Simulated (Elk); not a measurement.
Worked example: self-consistent single point of a (001) slab of Hf (cut from a parent of space group no. 194; 4 atoms in the cell) in Elk.

Level of theory: LDA (PW92), all-electron FP-LAPW, Elk's shipped species files, LAPW+lo basis in Elk.

```yaml
crystal:
  lattice:
    - [3.24250, 0.00000, 0.00000]
    - [-1.62125, 2.80809, 0.00000]
    - [0.00000, 0.00000, 19.56760]
  atoms:
    - { symbol: Hf, position: [0.33333, 0.66667, 0.30663] }
    - { symbol: Hf, position: [0.66667, 0.33333, 0.43554] }
    - { symbol: Hf, position: [0.33333, 0.66667, 0.56446] }
    - { symbol: Hf, position: [0.66667, 0.33333, 0.69337] }
```

Reference input (self-consistent single point, DFT, PBE, all-electron FP-LAPW, Elk's shipped species files, LAPW+lo basis): xctype = 20; rgkmax = 7.5; stype = 0; swidth = 0.00183747 Ha; ngridk = 9 9 1; gmaxvr = 14 1/bohr; nxoapwlo = 1; maxscl = 100. This run's input differs from it in these lines:

```diff
@@ -2,5 +2,2 @@
   0
-
-xctype
-  20
```

Output, abridged:

```
│ Self-consistent loop started │
│ Loop number : 1 │
 total energy                :     -60499.9157101
│ Loop number : 2 │
 total energy                :     -60471.7044039
RMS change in Kohn-Sham potential (target) :   0.5020382588     (  0.1000000000E-05)
Absolute change in total energy (target)   :    28.21130622     (  0.1000000000E-03)
│ Loop number : 3 │
 total energy                :     -60355.9553527
RMS change in Kohn-Sham potential (target) :   0.4214623490E-01 (  0.1000000000E-05)
Absolute change in total energy (target)   :    122.8018777     (  0.1000000000E-03)
│ Loop number : 4 │
   [... lines left out ...]
Absolute change in total energy (target)   :   0.1182000327E-02 (  0.1000000000E-03)
│ Loop number : 21 │
 total energy                :     -60355.1290024
RMS change in Kohn-Sham potential (target) :   0.2805410662E-06 (  0.1000000000E-05)
Absolute change in total energy (target)   :   0.1691291181E-03 (  0.1000000000E-03)
│ Loop number : 22 │
 total energy                :     -60355.1289855
RMS change in Kohn-Sham potential (target) :   0.2797677928E-06 (  0.1000000000E-05)
Absolute change in total energy (target)   :   0.2537890396E-04 (  0.1000000000E-03)
Convergence targets achieved

│ Loop number : 23 │

Energies :
 Fermi                       :     0.846359378987E-01
 total energy                :     -60355.1288884

Density of states at Fermi energy :    160.1938989
 (states/Hartree/unit cell)

Estimated indirect band gap :   0.2176325664E-02
 from k-point     12 to k-point      8
Estimated direct band gap   :   0.3443730145E-02
 at k-point      8

Charges :
 core                        :    184.0000000
 valence                     :    104.0000000
 interstitial                :    6.670605235
 muffin-tins (core leakage)
  species :    1 (Hf)
   atom    1                 :    70.25789435     (  0.3326266977E-06)
   atom    2                 :    70.40680304     (  0.3359020440E-06)
   atom    3                 :    70.40680304     (  0.3359020440E-06)
   atom    4                 :    70.25789435     (  0.3326266977E-06)
 total in muffin-tins        :    281.3293948
 total calculated charge     :    287.9821915
 total charge                :    288.0000000
 error                       :   0.1780845178E-01

│ Self-consistent loop stopped │
```

The run converged in 23 iterations. The count includes the last loop, which Elk runs after its targets are met. 

The starting cell comes from a database of computed structures (which also holds hypothetical and non-ambient phases and stackings), without a prior relaxation at this level. The slab is cut from that crystal, and its faces are unrelaxed. Its lattice was rescaled in the plane by a random factor within 2.5 % of one. Spin-orbit coupling is off. Values depend on the basis (sphere radii, cutoffs, local orbitals), which need not be converged. The log's line on a gap gives a spacing of levels on this mesh, which the program prints for metals too.

Cost on one core of a shared machine: roughly 40 s.
